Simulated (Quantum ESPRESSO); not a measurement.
**Quantum ESPRESSO run on a (001) slab of Tc (cut from a parent of space group no. 194; 6 atoms in the cell): self-consistent single point**

Method: PBE, SSSP 1.1.2 efficiency (PBE) pseudopotentials (plane waves; Quantum ESPRESSO).

Input as run:

```fortran
&control
  calculation = 'scf'
  prefix = 'run'
  outdir = './work'
  pseudo_dir = './'
  tprnfor = .true.
  tstress = .true.
/
&system
  ibrav = 0
  nat = 6
  ntyp = 1
  ecutwfc = 60
  occupations = 'smearing'
  smearing = 'methfessel-paxton'
  degauss = 0.0099958
/
&electrons
  conv_thr = 1.0e-11
  mixing_beta = 0.2
  mixing_mode = 'local-TF'
/
ATOMIC_SPECIES
Tc    97.9072  Tc_ONCV_PBE-1.0.oncvpsp.upf
ATOMIC_POSITIONS angstrom
Tc   -0.1006568856    1.5645022126    4.9035777085
Tc    1.4023070577    0.7601916303    7.1266994356
Tc   -0.1101377670    1.5994944948    9.5453598368
Tc    1.3853936250    0.7451637901   11.4981231653
Tc    0.1110463115    1.6239286587   13.7894326301
Tc    1.4169190266    0.8165608435   16.0987072237
K_POINTS automatic
7 7 1  0 0 0
CELL_PARAMETERS angstrom
   2.7365800000     0.0000000000     0.0000000000
  -1.3682900000     2.3699480000     0.0000000000
   0.0000000000     0.0000000000    20.9873000000
```

Output, abridged:

```
     G-vector sticks info
     --------------------
     sticks:   dense  smooth     PW     G-vecs:    dense   smooth      PW
     Sum         439     439    127                57669    57669    9269

     bravais-lattice index     =            0
     lattice parameter (alat)  =       5.1714  a.u.
     unit-cell volume          =     918.5444 (a.u.)^3
     number of atoms/cell      =            6
     number of atomic types    =            1
     number of electrons       =        90.00
     number of Kohn-Sham states=           54
     kinetic-energy cutoff     =      60.0000  Ry
     charge density cutoff     =     240.0000  Ry
     scf convergence threshold =      1.0E-11
     mixing beta               =       0.2000
     number of iterations used =            8  local-TF  mixing
     Exchange-correlation= PBE
                           (   1   4   3   4   0   0   0)

     crystal axes: (cart. coord. in units of alat)
               a(1) = (   1.000000   0.000000   0.000000 )
               a(2) = (  -0.500000   0.866025   0.000000 )
               a(3) = (   0.000000   0.000000   7.669171 )

     reciprocal axes: (cart. coord. in units 2 pi/alat)
               b(1) = (  1.000000  0.577350 -0.000000 )
               b(2) = (  0.000000  1.154700  0.000000 )
               b(3) = (  0.000000 -0.000000  0.130392 )

     ./Tc_ONCV_PBE-1.0.oncvpsp.upf
     Pseudo is Norm-conserving, Zval = 15.0
     Using radial grid of 1492 points,  6 beta functions with:

     atomic species   valence    mass     pseudopotential
     Tc               15.00    97.90720     Tc( 1.00)

     No symmetry found

   Cartesian axes

     site n.     atom                  positions (alat units)
         1        Tc     tau(   1) = (  -0.0367820   0.5716998   1.7918635  )
         2        Tc     tau(   2) = (   0.5124305   0.2777889   2.6042357  )
         3        Tc     tau(   3) = (  -0.0402465   0.5844867   3.4880617  )
         4        Tc     tau(   4) = (   0.5062500   0.2722975   4.2016397  )
         5        Tc     tau(   5) = (   0.0405785   0.5934154   5.0389291  )
         6        Tc     tau(   6) = (   0.5177700   0.2983873   5.8827833  )

     number of k points=    25  Methfessel-Paxton smearing, width (Ry)=  0.0100
                       cart. coord. in units 2pi/alat
        k(    1) = (   0.0000000   0.0000000   0.0000000), wk =   0.0408163
        k(    2) = (   0.0000000   0.1649572   0.0000000), wk =   0.0816327
        k(    3) = (   0.0000000   0.3299144   0.0000000), wk =   0.0816327
   [... 22 lines left out ...]

     Dense  grid:    57669 G-vectors     FFT dimensions: (  25,  25, 200)

     Initial potential from superposition of free atoms

     starting charge      89.9957, renormalised to      90.0000

     Self-consistent Calculation

     iteration #  1     ecut=    60.00 Ry     beta= 0.20
     Davidson diagonalization with overlap
     ethr =  1.00E-02,  avg # of iterations =  2.5

     total energy              =    -967.46476632 Ry
     estimated scf accuracy    <       5.26571644 Ry

     iteration #  2     ecut=    60.00 Ry     beta= 0.20
     Davidson diagonalization with overlap
     ethr =  5.85E-03,  avg # of iterations =  1.0

     total energy              =    -967.32171720 Ry
     estimated scf accuracy    <       2.94664852 Ry

     iteration #  3     ecut=    60.00 Ry     beta= 0.20
     Davidson diagonalization with overlap
     ethr =  3.27E-03,  avg # of iterations =  1.0

     total energy              =    -967.36943146 Ry
     estimated scf accuracy    <       0.25434084 Ry

   [... 24 blocks of this kind left out ...]

     iteration # 28     ecut=    60.00 Ry     beta= 0.20
     Davidson diagonalization with overlap
     ethr =  1.99E-13,  avg # of iterations =  2.5

     total energy              =    -967.34830995 Ry
     estimated scf accuracy    <          2.1E-11 Ry

     iteration # 29     ecut=    60.00 Ry     beta= 0.20
     Davidson diagonalization with overlap
     ethr =  1.00E-13,  avg # of iterations =  1.2

     End of self-consistent calculation

          k = 0.0000 0.0000 0.0000 (  7225 PWs)   bands (ev):

   -54.2812 -54.2481 -54.2142 -54.1245 -54.0680 -53.9510 -26.9078 -26.5778
   -26.4611 -26.0398 -25.9140 -25.8403 -25.7748 -25.7553 -25.7422 -25.7401
   -25.7213 -25.6210 -25.5994 -25.5947 -25.5615 -25.5541 -25.5184 -25.4952
     5.5641   6.3021   7.0001   7.0360   7.5788   7.6182  10.2128  10.5049
    10.6068  10.6403  10.6755  10.7785  10.9478  11.1172  11.1972  11.2176
    11.3469  11.3904  11.5324  11.5860  11.6414  11.6482  12.5579  12.6638
    13.0367  13.1401  13.3994  13.6607  13.8643  14.0922

          k = 0.0000 0.1650 0.0000 (  7273 PWs)   bands (ev):

   -54.2437 -54.2188 -54.1825 -54.1010 -54.0449 -53.9383 -26.8425 -26.5407
   -26.4460 -26.1231 -26.0020 -25.9827 -25.9049 -25.8576 -25.8336 -25.7953
   -25.7806 -25.7719 -25.7267 -25.6935 -25.6359 -25.5979 -25.5937 -25.4810
     6.2791   6.9513   7.6116   7.6989   8.2502   8.2895   9.5601   9.8547
    10.4039  10.4967  10.5527  10.7026  10.8250  10.9461  11.1639  11.2387
    11.3890  11.5748  11.7885  11.8838  11.9589  12.0707  12.1358  12.1895
    12.2579  12.7481  12.8803  13.3213  13.6357  13.8467

   [... 23 blocks of this kind left out ...]

     the Fermi energy is    12.6228 ev

!    total energy              =    -967.34830995 Ry
     estimated scf accuracy    <          1.2E-12 Ry
     smearing contrib. (-TS)   =      -0.00017229 Ry
     internal energy E=F+TS    =    -967.34813766 Ry

     The total energy is F=E-TS. E is the sum of the following terms:
     one-electron contribution =   -4114.43009665 Ry
     hartree contribution      =    2083.20993835 Ry
     xc contribution           =    -105.53005415 Ry
     ewald contribution        =    1169.40207479 Ry

     convergence has been achieved in  29 iterations

     Forces acting on atoms (cartesian axes, Ry/au):

     atom    1 type  1   force =     0.01108620   -0.00129809    0.05348647
     atom    2 type  1   force =    -0.01580071    0.00325814   -0.03592303
     atom    3 type  1   force =     0.02830604   -0.01172751   -0.10489782
     atom    4 type  1   force =    -0.01785514    0.01290360    0.08002102
     atom    5 type  1   force =    -0.01045450   -0.00351652    0.07099849
     atom    6 type  1   force =     0.00471812    0.00038038   -0.06368512

     Total force =     0.180576     Total SCF correction =     0.000006

          total   stress  (Ry/bohr**3)                   (kbar)     P=      -31.64
  -0.00021607   0.00002421  -0.00012657          -31.78        3.56      -18.62
   0.00002421  -0.00017467   0.00002242            3.56      -25.69        3.30
  -0.00012657   0.00002242  -0.00025443          -18.62        3.30      -37.43

   JOB DONE.
```

The run converged in 29 iterations.

The starting cell comes from a database of computed structures (which also holds hypothetical and non-ambient phases and stackings), without a prior relaxation at this level. The slab is cut from that crystal, and its faces are unrelaxed. Its atoms were displaced at random. Spin polarisation is off. Forces in this geometry exceed 1 eV/Å.

Cost on one core of a shared machine: roughly 5 min.
